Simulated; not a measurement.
**Ca(OH)2 (P-3m1, No. 164): smallest direct gap on the k points sampled by level of theory**

No measured value is used here.

| level (code) | value (eV) | cell (Å³/atom) |
|---|---|---|
| LDA | [?] | 9.79 |
| BLYP | 4.41 | 10.96 |
| PBEsol | 4.19 | 10.47 |
| G0W0@PBEsol | 7.12 ± 0.005 | 10.96 |

Problem. Fill in the missing entries.

Solution. 
- LDA, value (eV): 4.35

Computed values are for a static lattice.  A ± on a computed value is a rough bar: the spread of its extrapolation, a floor set from checks against published values, or a statistical error. LDA, PBEsol: the relaxation could not lower the start's symmetry, so the cell can be a saddle point above a distorted one. Values are at the level's own relaxed cell; BLYP at a fixed cell, not relaxed at this level and not confirmed as the measured one; G0W0@PBEsol at a fixed cell, not relaxed at this level and not confirmed as the measured one. The program's density-functional and Hartree–Fock values are scalar-relativistic unless marked +SOC, with PAW data made under PBE.
